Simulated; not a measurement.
Consider a 24-atom cell of (Ce,Sn)O2 started in the monoclinic (baddeleyite) structure, site fractions Ce 0.250, Sn 0.750, short-range order +0.05 among the nearest mixed sites of the first mixed sublattice (0 is random, a negative value favours unlike neighbours), space group Pc at the end. Its start:

```
CELL_PARAMETERS angstrom
     10.78912     0.00000    -1.05737
      0.00000     5.01347     0.00000
      0.31047     0.00000     5.74072
ATOMIC_POSITIONS crystal
  Sn 0.12689 0.49704 0.66751
  Ce 0.63359 0.48351 0.70721
  Sn 0.36718 0.50892 0.34512
  Sn 0.88387 0.49500 0.31314
  Sn 0.36718 0.99108 0.84512
  Sn 0.88387 0.00500 0.81314
  Sn 0.12689 0.00296 0.16751
  Ce 0.63359 0.01649 0.20721
  O  0.04370 0.22329 0.88319
  O  0.52293 0.22006 0.91867
  O  0.45524 0.75774 0.11573
  O  0.96006 0.79674 0.10894
  O  0.45524 0.74226 0.61574
  O  0.96006 0.70326 0.60894
  O  0.04370 0.27671 0.38319
  O  0.52293 0.27994 0.41867
  O  0.20656 0.77162 0.89911
  O  0.71938 0.82165 0.88363
  O  0.28564 0.22236 0.11544
  O  0.79495 0.28542 0.04230
  O  0.28564 0.27764 0.61544
  O  0.79495 0.21458 0.54230
  O  0.20656 0.72838 0.39911
  O  0.71938 0.67835 0.38363
```

Calculation: PBE (plane waves to 420 eV, PAW). Spin–orbit coupling is left out; the runs are not spin-polarised; cerium has no Hubbard term. Its k-point mesh 2×4×4, Fermi–Dirac width 0.01 eV.

Problem. Predict the alloy's volume, bond lengths and gap.

Solution. 
```
Property                                                                                                                                                                                                                             Value
--------------------------------------------------------  --------------------------------------------------------------------------------------------------------------------------------------------------------------------------------
volume per atom                                                                                                                                                                                                                   12.97 Å³
O–Sn bonds (within 1.22 times the sum of covalent radii)                                                                                                                                      2.108 Å on average, from 2.055 to 2.183 (36)
Ce–O bonds (within 1.22 times the sum of covalent radii)                                                                                                                                      2.449 Å on average, from 2.138 to 3.018 (16)
check of the structure type                               not passed: over a tenth of the atoms count other neighbours than the ideal type within 1.2 times their shortest bond (scaled by covalent radii), so no mixing enthalpy is given
PBE gap over the mesh and listed points off it                                                                                                                                                                                     1.51 eV
```
